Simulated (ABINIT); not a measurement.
## Short convergence ladders for Cl (Cm, 4 atoms in the cell)

```
Cl
1.0
    2.24672    -3.12936     0.00000
    2.24672     3.12936     0.00000
    0.00000     0.00000     8.28478
Cl
4
Direct
  0.87700   0.87700   0.90304
  0.62300   0.62300   0.39700
  0.37700   0.37700   0.60300
  0.12300   0.12300   0.10300
```

Base method: PBEsol, norm-conserving pseudopotentials (PseudoDojo nc-sr-04 PBEsol standard) (plane waves; ABINIT).

Base settings: pseudos = [Cl.upf]; ecut = 58 Ry; ixc = -116133; occopt = 3; tsmear = 0.00036749 Ha; ngkpt = 3 3 2; nshiftk = 1; shiftk = 0 0 0; potentials = PseudoDojo nc-sr-04 PBEsol standard; nband = 19.

The count of work is k-points × plane waves × bands × iterations; it is no time. Core times come from one kind of shared machine, to one figure; runs under 30 s give none.

**Shifted k-point meshes**

In this ladder: shiftk = 0.5 0.5 0.5.

Only quantities that move along the ladder and can be compared are tabulated.

| ngkpt | free energy less the last step's (meV/atom) | pressure (GPa) | largest difference of a force vector from the last step's (eV/Å) | count of work / last | core time / last (rough) |
|---|---|---|---|---|---|
| 2 2 1 | -7.00 | -0.88 | 0.039 | 0.048 | – |
| 3 3 2 | 0.39 | -0.77 | 0.019 | 0.14 | 0.2 |
| 5 5 2 | -0.03 | -0.79 | 0.001 | 0.32 | 0.5 |
| 6 6 3 | 0.00 | -0.79 | 0.000 | 0.75 | 1 |
| 7 7 3 | 0.00 | -0.79 | 0.000 | 1.0 | 1 |

Coarsest ngkpt that holds the free energy within 0.5 meV/atom of the last step, with all finer ones: 3 3 2, at 0.14 of the last step's count of work and about 0.2 of the last step's time; the step before is off by 7.0 meV/atom.

Coarsest ngkpt that holds the forces within 0.005 eV/Å of the last step, with all finer ones: 5 5 2, at 0.32 of the last step's count of work; the step before is off by 0.019 eV/Å.

Coarsest ngkpt that holds the pressure within 0.05 GPa of the last step, with all finer ones: 3 3 2, at 0.14 of the last step's count of work and about 0.2 of the last step's time; the step before is off by 0.09 GPa.

**The SCF threshold**

In this ladder: tolvrs = default.

The mesh stays at the base's, so the ladder's end is converged at best in this setting alone.

Only quantities that move along the ladder and can be compared are tabulated; the gap is left out on so coarse a mesh.

| toldfe | pressure (GPa) | count of work / last | core time / last (rough) |
|---|---|---|---|
| 0.0037 Ha | -0.75 | 0.13 | – |
| 0.00037 Ha | -0.86 | 0.16 | – |
| 3.7e-05 Ha | -0.82 | 0.19 | 0.3 |
| 3.7e-06 Ha | -0.81 | 0.23 | – |
| 3.7e-07 Ha | -0.82 | 0.26 | 0.3 |
| 3.7e-08 Ha | -0.82 | 0.32 | – |
| 3.7e-09 Ha | -0.82 | 0.35 | – |
| 3.7e-12 Ha | -0.82 | 0.45 | 0.3 |
| 3.7e-14 Ha | -0.82 | 1.0 | 1 |

Coarsest toldfe that holds the pressure within 0.05 GPa of the last step, with all finer ones: 0.00037 Ha, at 0.16 of the last step's count of work; the step before is off by 0.06 GPa.

On the base run: the starting cell has typed, rounded lattice constants, without a prior relaxation at this level. Its lattice was rescaled by up to half a per cent. One atom was moved a little off its site on purpose.
